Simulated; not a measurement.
Structure of amorphous In9Ga9Zn9O36H2 (periodic cell):

```yaml
crystal:
  lattice:
    - [9.53905, 0.00779, 0.01555]
    - [0.00779, 9.54492, 0.17666]
    - [0.01555, 0.17666, 9.46253]
  atoms:
    - { symbol: In, position: [0.76943, 0.62911, 0.36727] }
    - { symbol: In, position: [0.26537, 0.25957, 0.09100] }
    - { symbol: In, position: [0.75028, 0.00021, 0.34616] }
    - { symbol: In, position: [0.53505, 0.98447, 0.63673] }
    - { symbol: In, position: [0.19212, 0.78442, 0.54832] }
    - { symbol: In, position: [0.37518, 0.62963, 0.22341] }
    - { symbol: In, position: [0.84110, 0.15595, 0.69024] }
    - { symbol: In, position: [0.30438, 0.54463, 0.88438] }
    - { symbol: In, position: [0.53543, 0.28618, 0.43501] }
    - { symbol: Ga, position: [0.82637, 0.78558, 0.67059] }
    - { symbol: Ga, position: [0.03130, 0.03474, 0.96773] }
    - { symbol: Ga, position: [0.08042, 0.18442, 0.42542] }
    - { symbol: Ga, position: [0.47931, 0.29415, 0.77447] }
    - { symbol: Ga, position: [0.94470, 0.37915, 0.95594] }
    - { symbol: Ga, position: [0.81576, 0.34140, 0.26871] }
    - { symbol: Ga, position: [0.26831, 0.42356, 0.52037] }
    - { symbol: Ga, position: [0.06302, 0.83576, 0.27167] }
    - { symbol: Ga, position: [0.34987, 0.91744, 0.95594] }
    - { symbol: Zn, position: [0.20368, 0.17116, 0.73390] }
    - { symbol: Zn, position: [0.56648, 0.10865, 0.09110] }
    - { symbol: Zn, position: [0.03180, 0.50764, 0.67270] }
    - { symbol: Zn, position: [0.48535, 0.62987, 0.59410] }
    - { symbol: Zn, position: [0.34038, 0.03511, 0.32484] }
    - { symbol: Zn, position: [0.98111, 0.70674, 0.96283] }
    - { symbol: Zn, position: [0.71251, 0.90853, 0.94897] }
    - { symbol: Zn, position: [0.71677, 0.46357, 0.66742] }
    - { symbol: Zn, position: [0.59527, 0.40154, 0.05680] }
    - { symbol: O, position: [0.28948, 0.30833, 0.86421] }
    - { symbol: O, position: [0.85769, 0.05388, 0.88723] }
    - { symbol: O, position: [0.40170, 0.81564, 0.59104] }
    - { symbol: O, position: [0.66900, 0.94163, 0.14791] }
    - { symbol: O, position: [0.36062, 0.25903, 0.60110] }
    - { symbol: O, position: [0.07154, 0.53234, 0.92346] }
    - { symbol: O, position: [0.08166, 0.39080, 0.49416] }
    - { symbol: O, position: [0.90083, 0.17227, 0.33744] }
    - { symbol: O, position: [0.57334, 0.24291, 0.93718] }
    - { symbol: O, position: [0.52297, 0.48980, 0.75664] }
    - { symbol: O, position: [0.62764, 0.25935, 0.23290] }
    - { symbol: O, position: [0.19427, 0.99644, 0.85720] }
    - { symbol: O, position: [0.76004, 0.95904, 0.59246] }
    - { symbol: O, position: [0.52000, 0.94431, 0.85712] }
    - { symbol: O, position: [0.94159, 0.50611, 0.28361] }
    - { symbol: O, position: [0.88256, 0.81901, 0.34858] }
    - { symbol: O, position: [0.39197, 0.45393, 0.09033] }
    - { symbol: O, position: [0.72392, 0.41477, 0.44493] }
    - { symbol: O, position: [0.52603, 0.05078, 0.41672] }
    - { symbol: O, position: [0.00131, 0.71219, 0.63228] }
    - { symbol: O, position: [0.62516, 0.20980, 0.64875] }
    - { symbol: O, position: [0.42284, 0.49966, 0.42312] }
    - { symbol: O, position: [0.59173, 0.68940, 0.23982] }
    - { symbol: O, position: [0.15122, 0.96947, 0.39222] }
    - { symbol: O, position: [0.32917, 0.72861, 0.01047] }
    - { symbol: O, position: [0.70095, 0.66184, 0.58180] }
    - { symbol: O, position: [0.05050, 0.22266, 0.03131] }
    - { symbol: O, position: [0.88445, 0.37594, 0.76017] }
    - { symbol: O, position: [0.24808, 0.23308, 0.31774] }
    - { symbol: O, position: [0.79865, 0.41960, 0.07488] }
    - { symbol: O, position: [0.24434, 0.56629, 0.66100] }
    - { symbol: O, position: [0.04686, 0.12602, 0.61575] }
    - { symbol: O, position: [0.80871, 0.75206, 0.86501] }
    - { symbol: O, position: [0.35881, 0.04624, 0.11073] }
    - { symbol: O, position: [0.19529, 0.69935, 0.33293] }
    - { symbol: O, position: [0.03441, 0.86636, 0.07923] }
    - { symbol: H, position: [0.00636, 0.48098, 0.36477] }
    - { symbol: H, position: [0.61297, 0.78631, 0.19603] }
```

Computed with PBE, scalar-relativistic without spin-orbit coupling (plane waves to 420 eV, PAW). Neutral PBE cell, which sets geometry, pressure and energy: sampling: a 2×2×2 Γ-centred mesh; Fermi-Dirac width 0.02 eV; no spin polarisation. The usual formal charges leave 2 electrons over, so the level spacing at the Fermi energy parts defect or band states and needn't be the band gap.

A CHGNet melt-quench gave the starting glass, which DFT then relaxed. O atoms were pushed apart under 1.9 Å during the dynamics, to hinder bonds among them. The hot cell started wider than the set density and was brought back towards it in steps. It is the lowest in DFT energy of 2 quenches. It is a model cell: composition and starting density were chosen by hand, and all elements were melted together. No dispersion term was used. Its density started from a set value of 5.64 and ended at 5.45 g/cm³. The quench (nominally 280 K/ps over its main leg) was far faster than any real one, so the model tends to hold more defects than a real film. A cell of this size samples the disorder only roughly. Volume and shape were free in the relaxation.

Problem. Give the pressure, the energy against reference phases and the spacing of the highest filled and lowest empty levels.

Solution. 
| Quantity | Result |
|---|---|
| Pressure on a 2×2×2 Γ-centred mesh | 0.18 GPa |
| Largest force and stress component on that mesh (the relaxation ran on the zone centre alone) | 0.10 eV/Å and 0.2 GPa |
| Energy relative to spinel ZnGa2O4 + bixbyite In2O3 + wurtzite ZnO + H2 gas (lowest mix at this level among the phases computed, not always the ambient ones) | 0.152 eV/atom |
| Level spacing at the Fermi energy on a 2×2×2 Γ-centred mesh (PBE) | within the smearing (under twice its width) |

Problem. At PBE and the zone centre, how localised are the states just below and above the Fermi level (participation number: the atoms over which a state spreads)?

Solution. The highest filled state is spread over 59.3 atoms' worth, largest on In3, with weights by element (charge in smoothed Voronoi cells) O 0.50, In 0.22, Zn 0.14. The lowest empty state is spread over 28.5 atoms' worth, largest on In3, with weights by element (charge in smoothed Voronoi cells) O 0.57, In 0.33, Zn 0.05.

The spare electrons fill defect levels or the bottom of the conduction band, and the levels at the Fermi energy are partly filled.

Cut-offs for bonds: In-In 3.12 Å, In-Ga 2.90 Å, In-Zn 2.90 Å, In-O 2.62 Å, In-H 2.08 Å, Ga-Ga 2.68 Å, Ga-Zn 2.68 Å, Ga-O 2.34 Å, Ga-H 1.84 Å, Zn-Zn 2.68 Å, Zn-O 2.30 Å, Zn-H 1.84 Å, O-O 1.58 Å, O-H 1.16 Å, H-H 0.90 Å. Two cations that share two anions don't count as bonded, nor two that share one unless they lie closer than In-In 3.04 Å, In-Ga 2.82 Å, In-Zn 2.82 Å, Ga-Ga 2.61 Å, Ga-Zn 2.61 Å, Zn-Zn 2.61 Å.
